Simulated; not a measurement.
A free linear chain of Os atoms, stretched and compressed along its axis from its relaxed period of 4.484 Å, which holds two evenly spaced atoms, atoms relaxed at each length.

These are PBE (plane waves to 420 eV, PAW) values and carry that method's errors. Mesh 1×1×68. Collinear spin, started with parallel moments, which vanish. Isolated but for its images some 11 Å away. A hypothetical model. Only distortions within the start's symmetry and period were free. Pairing along the axis, which can open a gap, is among the distortions not tried. Values not marked SOC lack spin–orbit coupling. Buckling under compression is shut out by symmetry and the short period. Energies are free energies at a Fermi–Dirac width of 0.02 eV, from the unstrained cell.

| strain (%) | energy (meV a period) | axial force (nN) |
|---|---|---|
| -3.0 | +129 | -3.33 |
| -1.5 | +31 | -1.43 |
| 0.0 | 0 | 0.00 |
| +1.5 | +30 | +1.30 |
| +3.0 | +107 | +2.40 |
